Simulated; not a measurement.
Structures of equal composition on the (111)B surface of zinc-blende InP (P plane on top): 2x2 P adatom at H3; 2x2 P adatom at T1; 2x2 P adatom at T4. The slabs share one bottom face, and each structure is named by its start. These are constructed structures in small cells; real faces may alloy, dewet or reconstruct in larger ones, and not all known structures of the face are among them. Slabs of about 14 Å with all that they carry, Fermi-Dirac smearing of 0.025 eV. Bottom of the slabs: H caps. Relaxed from the named starts with such symmetry as they have, on meshes of like density; energies extrapolated to zero smearing; no spin-orbit coupling, no U. Spin-polarised runs, if any, are marked in brackets, and their order is one that fits the cell; the others ran without spin. Where a second, spin-polarised start was run, the lower counts.

Host crystal: zinc-blende InP, with a band gap (PBE, scalar-relativistic without spin-orbit coupling).

Method: PBE (plane waves to 420 eV, PAW).

Q: Put the candidates in order of energy per 1x1 cell, lowest first, for PBE.

A: 2x2 P adatom at H3 (0.000 eV (3 P–P bonds formed), gap 0.36 eV on the mesh), 2x2 P adatom at T4 (0.045 eV (3 P–P bonds formed), gap 0.44 eV on the mesh), 2x2 P adatom at T1 (0.333 eV [spin start, no net moment], a narrow gap of 0.11 eV by band count)
